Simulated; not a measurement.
Starting structure for OH on the 1x1 (111) surface of fcc Cu, one in a 1x1 cell, started at the site 'hollow Cu-Cu-Cu over Cu at depth 4.1 Å'.

```xyz
6
Lattice="2.5668 0.0000 0.0000 -1.2834 2.2229 0.0000 0.0000 0.0000 25.5000" Properties=species:S:1:pos:R:3 pbc="T T T"
Cu     0.0000     1.4819     9.6433
Cu     1.2834     0.7410    11.7147
Cu     0.0000     0.0000    13.7853
Cu     0.0000     1.4819    15.8567
O      1.2834     0.7410    17.2167
H      1.8334     0.7410    18.0166
```

The numbers are results of PBE (plane waves to 420 eV, PAW), not measurements.

Slab: 6 atoms, 6.2 Å thick at the start under the adsorbate (thin: gaps and levels are the slab's own); k 12x12x1, smearing 0.1 eV, dipole-corrected; 2 atoms held, the rest relaxed; no symmetry held; spin-polarised, no spin-orbit, no U, no dispersion correction. Held atoms (counted from 1): 1, 2.

Which atoms move most when this structure relaxes, how far, and what energy is gained?

the energy falls by 0.39 eV. The run ends with a moment of 0.0 μB a cell. At the end it is bonded to 2 Cu. In PBE it is, or lies within 0.03 eV of, the lowest of the starts that converged. Moves over a fifth of the largest (Å, atoms counted from 1):

```csv
atom,Δx,Δy,Δz
H6,0.88,-0.82,-0.21
O5,0.64,-0.37,0.20
```

Path of the relaxation:

```json
[
 {"step": "1", "E − E_final (eV)": "0.392", "largest force component (eV/Å)": "0.754"},
 {"step": "2", "E − E_final (eV)": "0.310", "largest force component (eV/Å)": "1.026"},
 {"step": "4", "E − E_final (eV)": "0.105", "largest force component (eV/Å)": "0.142"},
 {"step": "5", "E − E_final (eV)": "0.068", "largest force component (eV/Å)": "0.321"},
 {"step": "7", "E − E_final (eV)": "0.007", "largest force component (eV/Å)": "0.105"},
 {"step": "8", "E − E_final (eV)": "0.001", "largest force component (eV/Å)": "0.051"},
 {"step": "10", "E − E_final (eV)": "0.000", "largest force component (eV/Å)": "0.056"},
 {"step": "11", "E − E_final (eV)": "0.000", "largest force component (eV/Å)": "0.011"}
]
```
